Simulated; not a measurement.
A bare Pd wire along [100], 9 atoms a period, relaxed period 2.687 Å, atoms relaxed at each strain.

| strain | energy (meV a period) | axial force (nN) |
|---|---|---|
| -0.015 | +23.1 | -1.93 |
| +0.015 | +18.5 | +1.39 |

Level of theory: PBE (plane waves to 420 eV, PAW). Mesh 1×1×16. No spin polarisation, so a magnetic state wasn't tested. It repeats along c; a and b span vacuum. An idealised model, cut from the fcc lattice along [100]. On relaxing it shortened far below the fcc repeat and collapsed to a body-centred tetragonal packing, so the stiffness is that of the collapsed wire, not of an fcc one. It keeps the symmetry and the number of atoms a period of its start, so it need not be a minimum against all distortions. Buckling under compression is shut out by symmetry and the short period. Energies are free energies at a Fermi–Dirac width of 0.05 eV, from the unstrained cell.

Largest distance between nuclei across the axis 6.6 Å.

Task: Work out the axial stiffness dF/dε in two ways, and what it means for a modulus.

Result: From the forces: (+1.39 − (-1.93))/0.030 = 111 nN. From the energies: (E₊ + E₋)/(ε² c) = 0.0416 eV/(0.015² × 2.687 Å) = 68.8 eV/Å = 110 nN. The two agree to within 1 %. A modulus needs an area, which is a convention at this size: a disc as wide as the nuclei (6.6 Å) gives 324 GPa, one 2.5 Å wider 171 GPa.
